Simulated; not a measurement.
Γ–Γ gap (eV) along a series of related solids, from PBE (PAW).

```tsv
solid	PBE
InSBr (model structure, from the BiTeI type, P3m1, No. 156)	2.12
InSeBr (model structure, from the BiTeI type, P3m1, No. 156)	1.63
InTeBr (model structure, from the BiTeI type, P3m1, No. 156)	___
```

Q: What belongs in the gaps?

A: 
- InTeBr (model structure, from the BiTeI type, P3m1, No. 156), PBE: 0.98

Spin–orbit coupling is included only where a level's name says +SOC; with heavier elements it mostly lowers gaps and can invert bands. Cells: PBE at the PBE-D3(BJ) cell. The program's density-functional and Hartree–Fock values are scalar-relativistic unless marked +SOC, with PAW data made under PBE.

A model structure was made by putting elements into a prototype or built by hand; it is no filed structure, need not be a known phase, and can be a saddle point held by its symmetry.
